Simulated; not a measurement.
## Effect of biaxial strain +2.08 %, plane normal [111], relaxed out of plane on NaI

The reference is NaI in the rock salt structure (space group Fm-3m, No. 225; a = 6.528 Å). Axes: x, y, z lie along the cube axes.

Now apply this change: biaxial strain +2.08 %, plane normal [111], relaxed out of plane (Cartesian); in-plane vectors clamped, the third vector and the atoms free.

All numbers come from PBE (plane waves to 420 eV, PAW, without spin-orbit coupling). Settings: 9×9×9 k-points, 0.05 eV Fermi–Dirac smearing.

The volume per atom goes up by 0.828 Å³, from 34.78 Å³ to 35.60 Å³ and the space group becomes R-3m (No. 166) (base: Fm-3m (No. 225)). The energy increases by 2.3 meV/atom and the pressure (mean of the normal stresses, compression positive) decreases by 0.34 GPa, from 0.01 GPa to -0.33 GPa. The band gap shrinks by 0.17 eV, from 3.58 eV to 3.41 eV and the gap character is still direct at Γ. The electron mass becomes 0.28 mₑ (at Γ) (base: 0.27 mₑ (at Γ)) and the valence-band top at Γ (three highest levels, from the VBM) goes from 0.00, 0.00, 0.00 eV to 0.00, -0.15, -0.15 eV. The valley order (the lowest conduction-band minima on the path, energy above the VBM, named in the base's zone) changes from Γ 3.58 eV; X along ⟨100⟩ 4.48 eV to Γ 3.41 eV; X along [001] 4.35 eV; L along [111] 4.90 eV and the out-of-plane strain comes out as -1.75 %. The ratio −ε⊥/ε∥ comes out as 0.84 and the mean in-plane stress (compression positive) is -0.5 GPa.

Final structure (turned so that z lies along the plane normal):

```
NaI
1.0
    4.71207     0.00000     0.00000
    2.35604     4.08077     0.00000
    2.35604    -1.36026     3.70313
Na I
1 1
Cartesian
  0.00000   0.00000   0.00000
  2.35604   1.36026   1.85156
```

Cost of the whole job for the changed cell (relaxation, final SCF and bands): about 27 core-seconds (a rough figure).

Spin-orbit coupling, missing from the scalar runs, can matter with I. Effective masses come from finite differences of ±0.01 Å⁻¹. Stability against distortions was not tested. k-point labels follow each cell's own Brillouin zone.

The program is a first-principles code.
